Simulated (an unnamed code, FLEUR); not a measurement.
A FLEUR input for a self-consistent single point of MgSe (P1, 2 atoms in the cell) (DFT, PBE, all-electron FLAPW (FLEUR), scalar-relativistic valence):

Input of the input generator:

```
MgSe FLAPW
&input film=f /
0.0000000000 5.1589523202 5.1589523202
5.1589523202 0.0000000000 5.1589523202
5.1589523202 5.1589523202 -0.0000000000
1.0
1.0 1.0 1.0

2
12 0.0180610000 -0.0012150000 -0.0143360000
34 0.4819390000 0.5012150000 0.5143360000

&comp jspins=1 /
&kpt div1=8 div2=8 div3=8 gamma=t /
&end /
```

```xml
<?xml version="1.0" encoding="UTF-8" standalone="no"?>
<fleurInput fleurInputVersion="0.39">
   <comment>
      MgSe FLAPW                                                                                          
   </comment>
   <calculationSetup>
      <cutoffs Kmax="4.3" Gmax="12.9" GmaxXC="12.9" numbands="0"/>
      <scfLoop itmax="80" minDistance="0.00001" maxIterBroyd="25" imix="Anderson" alpha="0.05" precondParam="0.0" spinf="2.0"/>
      <coreElectrons ctail="T" frcor="F" kcrel="0" coretail_lmax="0"/>
      <xcFunctional name="pbe" relativisticCorrections="F"/>
      <magnetism jspins="1"/>
      <soc l_soc="F" theta="0.0" phi="0.0" spav="F"/>
      <expertModes spex="0" secvar="F"/>
      <geometryOptimization l_f="T" forcealpha="1.0" forcemix="BFGS" epsdisp="0.00001" epsforce="0.00001"/>
      <ldaU l_linMix="F" mixParam="0.05" spinf="1.0"/>
   </calculationSetup>
   <cell>
      <bzIntegration valenceElectrons="26.0" mode="hist" fermiSmearingEnergy="0.00036749">
         <kPointListSelection listName="default-1"/>
         <!-- k-points included here -->
         <xi:include xmlns:xi="http://www.w3.org/2001/XInclude" href="kpts.xml"> </xi:include>
      </bzIntegration>
      <!-- symmetry operations included here -->
      <xi:include xmlns:xi="http://www.w3.org/2001/XInclude" href="sym.xml"> </xi:include>
      <bulkLattice scale="1.0">
         <bravaisMatrix>
            <row-1>    0.0000000000000000     5.1589523202000001     5.1589523202000001</row-1>
            <row-2>    5.1589523202000001     0.0000000000000000     5.1589523202000001</row-2>
            <row-3>    5.1589523202000001     5.1589523202000001     0.0000000000000000</row-3>
         </bravaisMatrix>
      </bulkLattice>
   </cell>
   <atomSpecies>
      <species name="Magnesium (Mg)" element="Mg" atomicNumber="12">
         <mtSphere radius="1.87" gridPoints="659" logIncrement="0.017"/>
         <atomicCutoffs lmax="8" lnonsphr="6"/>
         <electronConfig flipSpins="F">
            <coreConfig>(1s1/2)</coreConfig>
            <valenceConfig>(2s1/2) (2p1/2) (2p3/2) (3s1/2)</valenceConfig>
         </electronConfig>
         <energyParameters s="3" p="3" d="3" f="4"/>
         <lo type="SCLO" l="0" n="2" eDeriv="0"/>
         <lo type="SCLO" l="1" n="2" eDeriv="0"/>
      </species>
      <species name="Selenium (Se)" element="Se" atomicNumber="34">
         <mtSphere radius="2.63" gridPoints="925" logIncrement="0.014"/>
         <atomicCutoffs lmax="10" lnonsphr="8"/>
         <electronConfig flipSpins="F">
            <coreConfig>(1s1/2) (2s1/2) (2p1/2) (2p3/2) (3s1/2) (3p1/2) (3p3/2)</coreConfig>
            <valenceConfig>(4s1/2) (3d3/2) (3d5/2) (4p1/2) (4p3/2)</valenceConfig>
            <stateOccupation state="(4p1/2)" spinUp="0.6666666666667" spinDown="0.6666666666667"/>
            <stateOccupation state="(4p3/2)" spinUp="1.3333333333333" spinDown="1.3333333333333"/>
         </electronConfig>
         <energyParameters s="4" p="4" d="3" f="4"/>
         <lo type="HELO" l="2" n="4" eDeriv="0"/>
      </species>
   </atomSpecies>
   <atomGroups>
      <atomGroup species="Magnesium (Mg)">
         <relPos label="                   1">.0180610000 -.0012150000 -.0143360000</relPos>
         <force calculate="T" relaxXYZ="TTT"/>
      </atomGroup>
      <atomGroup species="Selenium (Se)">
         <relPos label="                   2">.4819390000 -.4987850000 -.4856640000</relPos>
         <force calculate="T" relaxXYZ="TTT"/>
      </atomGroup>
   </atomGroups>
   <output dos="F" band="F" slice="F">
      <checks vchk="F" cdinf="F"/>
      <bandDOS minEnergy="-.5*Htr" maxEnergy="0.5*Htr" sigma="0.015" storeEVData="T"/>
      <vacuumDOS vacdos="F" integ="F" star="F" nstars="0" locx1="0.0" locy1="0.0" locx2="0.0" locy2="0.0" nstm="0" tworkf="0.0"/>
      <unfoldingBand unfoldBand="F" supercellX="1" supercellY="1" supercellZ="1"/>
      <plotting iplot="0" polar="F">
         <plot TwoD="T" vec1="  1.0  0.0  0.0" vec2="  0.0  1.0  0.0" vec3="  0.0  0.0  1.0" zero="  0.0  0.0  0.0" file="plot"/>
      </plotting>
      <chargeDensitySlicing numkpt="0" minEigenval="0.0" maxEigenval="0.0" nnne="0" pallst="F"/>
      <specialOutput eonly="F"/>
      <magneticCircularDichroism mcd="F" energyLo="-10.0" energyUp="0.0"/>
   </output>
  <!-- We include the file relax.xml here to enable relaxations (see documentation) -->
  <xi:include xmlns:xi="http://www.w3.org/2001/XInclude" href="relax.xml"> <xi:fallback/> </xi:include>
</fleurInput>
```

**Question.** Write the same calculation as an input for the unnamed code.

**Answer.** This is the input that was run; spellings and numerical settings could be chosen otherwise.

Unnamed-code input:
```yaml
crystal:
  lattice:
    - [0.00000000, 2.73000000, 2.73000000]
    - [2.73000000, 0.00000000, 2.73000000]
    - [2.73000000, 2.73000000, 0.00000000]
  atoms:
    - { symbol: Mg, position: [0.01806100, -0.00121500, -0.01433600] }
    - { symbol: Se, position: [0.48193900, 0.50121500, 0.51433600] }
basis:
  ecutwfc: 420.0
kpoints:
  mp_grid: { grid: [8, 8, 8] }
hamiltonian:
  xc: pbe
  pseudopotentials: { kind: paw }
scf:
  occupations: { method: fermi_dirac, width: 0.01 }
output:
  forces: true
  eigenvalues: true
  stress: true
```

Basis settings and potentials, where a program has them, do not carry over. This input uses DFT, PBE, plane waves, default PAW files.

The starting cell has typed, rounded lattice constants, without a prior relaxation at this level. For this run, on top of that: atoms moved at random.
